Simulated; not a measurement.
Start of a relaxation of WSe2 on diamond(111):H-slab (WSe2 trigonal-prismatic (1H); layers strained to one cell):

```yaml
crystal:
  lattice:
    - [6.66350, 0.00000, 0.00000]
    - [-3.33175, 5.77076, 0.00000]
    - [0.00000, 0.00000, 32.69900]
  atoms:
    - { symbol: C, position: [0.19048, 0.23810, 0.30888] }
    - { symbol: C, position: [0.33333, 0.66667, 0.30888] }
    - { symbol: C, position: [0.47619, 0.09524, 0.30888] }
    - { symbol: C, position: [0.61905, 0.52381, 0.30888] }
    - { symbol: C, position: [0.76191, 0.95238, 0.30888] }
    - { symbol: C, position: [0.90476, 0.38095, 0.30888] }
    - { symbol: C, position: [0.04762, 0.80952, 0.30888] }
    - { symbol: C, position: [0.23810, 0.04762, 0.32432] }
    - { symbol: C, position: [0.38095, 0.47619, 0.32432] }
    - { symbol: C, position: [0.52381, 0.90476, 0.32432] }
    - { symbol: C, position: [0.66667, 0.33333, 0.32432] }
    - { symbol: C, position: [0.80952, 0.76191, 0.32432] }
    - { symbol: C, position: [0.95238, 0.19048, 0.32432] }
    - { symbol: C, position: [0.09524, 0.61905, 0.32432] }
    - { symbol: C, position: [0.23810, 0.04762, 0.37141] }
    - { symbol: C, position: [0.38095, 0.47619, 0.37141] }
    - { symbol: C, position: [0.52381, 0.90476, 0.37141] }
    - { symbol: C, position: [0.66667, 0.33333, 0.37141] }
    - { symbol: C, position: [0.80952, 0.76191, 0.37141] }
    - { symbol: C, position: [0.95238, 0.19048, 0.37141] }
    - { symbol: C, position: [0.09524, 0.61905, 0.37141] }
    - { symbol: C, position: [0.00000, 0.00000, 0.38685] }
    - { symbol: C, position: [0.14286, 0.42857, 0.38685] }
    - { symbol: C, position: [0.28571, 0.85714, 0.38685] }
    - { symbol: C, position: [0.42857, 0.28571, 0.38685] }
    - { symbol: C, position: [0.57143, 0.71429, 0.38685] }
    - { symbol: C, position: [0.71429, 0.14286, 0.38685] }
    - { symbol: C, position: [0.85714, 0.57143, 0.38685] }
    - { symbol: C, position: [0.00000, 0.00000, 0.43395] }
    - { symbol: C, position: [0.14286, 0.42857, 0.43395] }
    - { symbol: C, position: [0.28571, 0.85714, 0.43395] }
    - { symbol: C, position: [0.42857, 0.28571, 0.43395] }
    - { symbol: C, position: [0.57143, 0.71429, 0.43395] }
    - { symbol: C, position: [0.71429, 0.14286, 0.43395] }
    - { symbol: C, position: [0.85714, 0.57143, 0.43395] }
    - { symbol: C, position: [0.19048, 0.23810, 0.44938] }
    - { symbol: C, position: [0.33333, 0.66667, 0.44938] }
    - { symbol: C, position: [0.47619, 0.09524, 0.44938] }
    - { symbol: C, position: [0.61905, 0.52381, 0.44938] }
    - { symbol: C, position: [0.76191, 0.95238, 0.44938] }
    - { symbol: C, position: [0.90476, 0.38095, 0.44938] }
    - { symbol: C, position: [0.04762, 0.80952, 0.44938] }
    - { symbol: C, position: [0.19048, 0.23810, 0.49648] }
    - { symbol: C, position: [0.33333, 0.66667, 0.49648] }
    - { symbol: C, position: [0.47619, 0.09524, 0.49648] }
    - { symbol: C, position: [0.61905, 0.52381, 0.49648] }
    - { symbol: C, position: [0.76191, 0.95238, 0.49648] }
    - { symbol: C, position: [0.90476, 0.38095, 0.49648] }
    - { symbol: C, position: [0.04762, 0.80952, 0.49648] }
    - { symbol: C, position: [0.23810, 0.04762, 0.51192] }
    - { symbol: C, position: [0.38095, 0.47619, 0.51192] }
    - { symbol: C, position: [0.52381, 0.90476, 0.51192] }
    - { symbol: C, position: [0.66667, 0.33333, 0.51192] }
    - { symbol: C, position: [0.80952, 0.76191, 0.51192] }
    - { symbol: C, position: [0.95238, 0.19048, 0.51192] }
    - { symbol: C, position: [0.09524, 0.61905, 0.51192] }
    - { symbol: H, position: [0.19048, 0.23810, 0.27524] }
    - { symbol: H, position: [0.33333, 0.66667, 0.27524] }
    - { symbol: H, position: [0.47619, 0.09524, 0.27524] }
    - { symbol: H, position: [0.61905, 0.52381, 0.27524] }
    - { symbol: H, position: [0.76191, 0.95238, 0.27524] }
    - { symbol: H, position: [0.90476, 0.38095, 0.27524] }
    - { symbol: H, position: [0.04762, 0.80952, 0.27524] }
    - { symbol: H, position: [0.23810, 0.04762, 0.54556] }
    - { symbol: H, position: [0.38095, 0.47619, 0.54556] }
    - { symbol: H, position: [0.52381, 0.90476, 0.54556] }
    - { symbol: H, position: [0.66667, 0.33333, 0.54556] }
    - { symbol: H, position: [0.80952, 0.76191, 0.54556] }
    - { symbol: H, position: [0.95238, 0.19048, 0.54556] }
    - { symbol: H, position: [0.09524, 0.61905, 0.54556] }
    - { symbol: Se, position: [0.00000, 0.00000, 0.62201] }
    - { symbol: Se, position: [0.00000, 0.50000, 0.62201] }
    - { symbol: Se, position: [0.50000, 0.00000, 0.62201] }
    - { symbol: Se, position: [0.50000, 0.50000, 0.62201] }
    - { symbol: W, position: [0.16667, 0.83333, 0.67339] }
    - { symbol: W, position: [0.16667, 0.33333, 0.67339] }
    - { symbol: W, position: [0.66667, 0.83333, 0.67339] }
    - { symbol: W, position: [0.66667, 0.33333, 0.67339] }
    - { symbol: Se, position: [0.00000, 0.00000, 0.72477] }
    - { symbol: Se, position: [0.00000, 0.50000, 0.72477] }
    - { symbol: Se, position: [0.50000, 0.00000, 0.72477] }
    - { symbol: Se, position: [0.50000, 0.50000, 0.72477] }
```

These are PBE+D3(BJ) (plane waves to 420 eV, PAW) values and carry that method's errors. No spin–orbit coupling. Its k-point mesh 5×5×1, Fermi–Dirac width 0.01 eV. A dipole correction is on.

Held fixed: the whole cell; free forces relaxed under 0.02 eV/Å.

Question: What does it relax into, and how much energy is released?

Answer: The energy falls by 0.152 eV, and the end has space group P3, which the start had and the run cannot lower; the largest move of an atom within the cell is 0.154 Å (Se74).

```yaml
crystal:
  lattice:
    - [6.66350, 0.00000, 0.00000]
    - [-3.33175, 5.77076, 0.00000]
    - [0.00000, 0.00000, 32.69900]
  atoms:
    - { symbol: C, position: [0.19047, 0.23810, 0.30819] }
    - { symbol: C, position: [0.33333, 0.66667, 0.30820] }
    - { symbol: C, position: [0.47620, 0.09524, 0.30819] }
    - { symbol: C, position: [0.61904, 0.52380, 0.30819] }
    - { symbol: C, position: [0.76190, 0.95238, 0.30819] }
    - { symbol: C, position: [0.90476, 0.38096, 0.30819] }
    - { symbol: C, position: [0.04762, 0.80953, 0.30819] }
    - { symbol: C, position: [0.23810, 0.04763, 0.32307] }
    - { symbol: C, position: [0.38095, 0.47619, 0.32308] }
    - { symbol: C, position: [0.52381, 0.90476, 0.32308] }
    - { symbol: C, position: [0.66667, 0.33333, 0.32308] }
    - { symbol: C, position: [0.80953, 0.76190, 0.32307] }
    - { symbol: C, position: [0.95237, 0.19047, 0.32307] }
    - { symbol: C, position: [0.09524, 0.61905, 0.32308] }
    - { symbol: C, position: [0.23810, 0.04763, 0.37043] }
    - { symbol: C, position: [0.38095, 0.47618, 0.37044] }
    - { symbol: C, position: [0.52382, 0.90477, 0.37044] }
    - { symbol: C, position: [0.66667, 0.33333, 0.37044] }
    - { symbol: C, position: [0.80953, 0.76190, 0.37043] }
    - { symbol: C, position: [0.95237, 0.19047, 0.37043] }
    - { symbol: C, position: [0.09523, 0.61905, 0.37044] }
    - { symbol: C, position: [0.00000, 0.00000, 0.38609] }
    - { symbol: C, position: [0.14282, 0.42854, 0.38610] }
    - { symbol: C, position: [0.28572, 0.85718, 0.38610] }
    - { symbol: C, position: [0.42857, 0.28572, 0.38610] }
    - { symbol: C, position: [0.57146, 0.71428, 0.38610] }
    - { symbol: C, position: [0.71428, 0.14286, 0.38610] }
    - { symbol: C, position: [0.85714, 0.57143, 0.38610] }
    - { symbol: C, position: [0.00000, 0.00000, 0.43323] }
    - { symbol: C, position: [0.14282, 0.42854, 0.43323] }
    - { symbol: C, position: [0.28572, 0.85718, 0.43323] }
    - { symbol: C, position: [0.42857, 0.28571, 0.43325] }
    - { symbol: C, position: [0.57146, 0.71428, 0.43323] }
    - { symbol: C, position: [0.71429, 0.14286, 0.43325] }
    - { symbol: C, position: [0.85714, 0.57143, 0.43325] }
    - { symbol: C, position: [0.19041, 0.23803, 0.44890] }
    - { symbol: C, position: [0.33333, 0.66667, 0.44886] }
    - { symbol: C, position: [0.47622, 0.09528, 0.44892] }
    - { symbol: C, position: [0.61907, 0.52378, 0.44892] }
    - { symbol: C, position: [0.76197, 0.95238, 0.44890] }
    - { symbol: C, position: [0.90472, 0.38093, 0.44892] }
    - { symbol: C, position: [0.04762, 0.80959, 0.44890] }
    - { symbol: C, position: [0.19042, 0.23807, 0.49626] }
    - { symbol: C, position: [0.33333, 0.66667, 0.49615] }
    - { symbol: C, position: [0.47623, 0.09520, 0.49629] }
    - { symbol: C, position: [0.61896, 0.52377, 0.49629] }
    - { symbol: C, position: [0.76193, 0.95235, 0.49626] }
    - { symbol: C, position: [0.90480, 0.38104, 0.49629] }
    - { symbol: C, position: [0.04765, 0.80958, 0.49626] }
    - { symbol: C, position: [0.23815, 0.04763, 0.51116] }
    - { symbol: C, position: [0.38070, 0.47619, 0.51106] }
    - { symbol: C, position: [0.52381, 0.90451, 0.51106] }
    - { symbol: C, position: [0.66667, 0.33333, 0.51120] }
    - { symbol: C, position: [0.80949, 0.76185, 0.51116] }
    - { symbol: C, position: [0.95237, 0.19051, 0.51116] }
    - { symbol: C, position: [0.09549, 0.61930, 0.51106] }
    - { symbol: H, position: [0.19048, 0.23811, 0.27430] }
    - { symbol: H, position: [0.33333, 0.66667, 0.27430] }
    - { symbol: H, position: [0.47622, 0.09525, 0.27430] }
    - { symbol: H, position: [0.61903, 0.52378, 0.27430] }
    - { symbol: H, position: [0.76189, 0.95237, 0.27430] }
    - { symbol: H, position: [0.90475, 0.38097, 0.27430] }
    - { symbol: H, position: [0.04763, 0.80952, 0.27430] }
    - { symbol: H, position: [0.23818, 0.04760, 0.54504] }
    - { symbol: H, position: [0.38020, 0.47633, 0.54490] }
    - { symbol: H, position: [0.52367, 0.90387, 0.54490] }
    - { symbol: H, position: [0.66667, 0.33333, 0.54511] }
    - { symbol: H, position: [0.80942, 0.76182, 0.54504] }
    - { symbol: H, position: [0.95240, 0.19058, 0.54504] }
    - { symbol: H, position: [0.09613, 0.61980, 0.54490] }
    - { symbol: Se, position: [0.00000, 0.00000, 0.62664] }
    - { symbol: Se, position: [0.99961, 0.49947, 0.62674] }
    - { symbol: Se, position: [0.49986, 0.00039, 0.62674] }
    - { symbol: Se, position: [0.50053, 0.50014, 0.62674] }
    - { symbol: W, position: [0.16647, 0.83319, 0.67765] }
    - { symbol: W, position: [0.16681, 0.33328, 0.67765] }
    - { symbol: W, position: [0.66672, 0.83353, 0.67765] }
    - { symbol: W, position: [0.66667, 0.33333, 0.67775] }
    - { symbol: Se, position: [0.00000, 0.00000, 0.72864] }
    - { symbol: Se, position: [0.00017, 0.49994, 0.72868] }
    - { symbol: Se, position: [0.49977, 0.99983, 0.72868] }
    - { symbol: Se, position: [0.50006, 0.50023, 0.72868] }
```
